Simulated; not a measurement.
Na2S: band gap against strain

Na2S (antifluorite, Fm-3m, 22.900 Å³/atom at rest, cube axes along x, y and z) under an equal strain ε along all three axes. PBEsol in a plane-wave DFT program (PAW, default set), 420 eV, 9×9×9 Γ-centred mesh, Fermi-Dirac smearing 0.05 eV; ions are relaxed within the symmetry of each cell. Gaps are the smallest over the k-mesh and a band path, without spin-orbit coupling; in all rows the valence edge lies at Γ and the conduction edge at Γ.

Here s stands for strain and Eg for gap.

```
strain (%)  gap (eV)
----------  --------
-1.50          2.578
-1.00          2.527
-0.50          2.477
0.00           2.428
0.50           2.380
1.00           2.333
1.50           2.288
3.00               ?
```

Taking a straight line for Eg over the 7 complete rows: Means: s 0, Eg 2.4301. About the means, the sum of products is -0.67750 and the sum of squares of s is 7.0000; the slope is their ratio. Least squares gives Eg = 2.4301 - 0.09679·s. Residuals (row less fit): 0.0027, 0.0001, -0.0015, -0.0021, -0.0017, -0.0003, 0.0031; standard error 0.0023 (degrees of freedom: 5). Over these rows the gap moves by -9.7 ± 0.09 eV per unit strain, or -3.2 eV per unit of ln V.

Predict the withheld Eg at s = 3.00 from the fit, and compare with the calculation.

Eg = 2.4301 - 0.09679 × 3.0 = 2.1397 eV. The calculation gives 2.156 eV, 0.0163 eV above the prediction (3.9 % of the range of Eg over the table's rows with this one filled in). The row lies outside the fitted rows, so this is an extrapolation. From the scatter of the fitted rows alone, a prediction at this place has a standard error of 0.0036 eV, so the miss is 4.5 times that.

One order more, fitted to all 13 runs of the series, follows each within 0.001, so the miss is the next term of a smooth law. Other structures, which can take over under pressure, weren't tried. Rows are the converged runs of the series near zero and its far end; series whose fitted rows scatter by over a few per cent of the range, as at a crossing or softening among them, aren't shown in this form. Most that stay on the fit to the last digits aren't either.
